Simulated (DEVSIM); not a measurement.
System: abrupt In0.49Ga0.51P p-n junction, at 350 K.

| layer (left to right) | material | thickness (μm) | Nd (cm⁻³) | Na (cm⁻³) | τn (s) | τp (s) |
|---|---|---|---|---|---|---|
| 1 | In0.49Ga0.51P | 1.60 | - | 1.2e18 | 1.5e-8 | 1.5e-8 |
| 2 | In0.49Ga0.51P | 12.0 | 8.8e16 | - | 1.5e-8 | 1.5e-8 |

Left contact: ohmic. Right contact: ohmic. Voltage is applied to the left contact. Recombination: SRH at mid-gap. Mobility is μmin + (μ − μmin)/(1 + (N/Nref)^α).

This is a model device: material constants are rounded textbook-type values typed into the input, and sizes, dopings and lifetimes were drawn at random. Values at 300 K; Nc and Nv go as T^1.5, mobilities as T to minus their exponent, the gap by Varshni's rule with the affinity fixed.

| parameter | In0.49Ga0.51P |
|---|---|
| gap (eV) | 1.89 |
| affinity (eV) | 4 |
| permittivity | 11.8 |
| Nc (cm⁻³) | 9e17 |
| Nv (cm⁻³) | 1.3e19 |
| μn (cm²/Vs) | 1500 |
| μp (cm²/Vs) | 80 |
| μn,min | 400 |
| μp,min | 15 |
| Nref,n | 2e16 |
| Nref,p | 1.5e17 |
| αn | 0.7 |
| αp | 0.8 |
| T exponent of μn | 1.66 |
| T exponent of μp | 2 |
| Varshni α (eV/K) | 0.0005 |
| Varshni β (K) | 250 |

Model (solved in DEVSIM): 1D drift-diffusion, Boltzmann statistics, complete ionisation; no tunnelling, impact ionisation, image-force lowering or self-heating.

Give the dark forward current.


```json
[
 {"V (V)": "0.05", "J (A/cm²)": "7.7e-13"},
 {"V (V)": "0.20", "J (A/cm²)": "1.5e-11"},
 {"V (V)": "0.35", "J (A/cm²)": "1.9e-10"},
 {"V (V)": "0.50", "J (A/cm²)": "2.5e-9"},
 {"V (V)": "0.65", "J (A/cm²)": "3.2e-8"},
 {"V (V)": "0.80", "J (A/cm²)": "4.3e-7"},
 {"V (V)": "0.95", "J (A/cm²)": "5.8e-6"},
 {"V (V)": "1.05", "J (A/cm²)": "3.4e-5"},
 {"V (V)": "1.20", "J (A/cm²)": "0.00060"},
 {"V (V)": "1.35", "J (A/cm²)": "0.025"},
 {"V (V)": "1.50", "J (A/cm²)": "2.6"},
 {"V (V)": "1.65", "J (A/cm²)": "150"},
 {"V (V)": "1.80", "J (A/cm²)": "900"},
 {"V (V)": "1.95", "J (A/cm²)": "2200"}
]
```
